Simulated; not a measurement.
Li, point defects

Start from a 12-atom supercell of Li in the bcc (W type) structure (space group Im-3m, No. 229) at its relaxed geometry.

```
CELL_PARAMETERS angstrom
     -3.47745     3.47745     3.47745
      3.47745    -3.47745     3.47745
      5.21618     5.21618    -1.73873
ATOMIC_POSITIONS crystal
  Li 0.00000 0.00000 0.00000
  Li 0.00000 0.50000 0.00000
  Li 0.50000 0.00000 0.00000
  Li 0.50000 0.50000 0.00000
  Li 0.33333 0.33333 0.33333
  Li 0.16667 0.16667 0.66667
  Li 0.33333 0.83333 0.33333
  Li 0.16667 0.66667 0.66667
  Li 0.83333 0.33333 0.33333
  Li 0.66667 0.16667 0.66667
  Li 0.83333 0.83333 0.33333
  Li 0.66667 0.66667 0.66667
```

One neutral defect a cell, atoms relaxed at fixed cell.

Computed with r2SCAN, no spin-orbit coupling.

```csv
change,largest displacement of a host atom from its site in the perfect cell,pressure
perfect supercell,–,0.0 GPa
H interstitial (started 1.83 Å from the nearest host atom),0.40 Å,-0.4 GPa
"Rb on a Li site, symmetric start",0.28 Å,2.6 GPa
Li interstitial (started 1.76 Å from the nearest host atom),1.02 Å,1.3 GPa
Na on a Li site,0.11 Å,0.9 GPa
"Li interstitial (started 1.83 Å from the nearest host atom), symmetric start",1.18 Å,1.3 GPa
```

In so small a cell the defect repeats every few ångströms: this is an ordered compound, not a dilute defect. Defects with a symmetric start kept the site's symmetry and may sit on a saddle; the others started slightly shaken. The final runs are not spin-polarised.
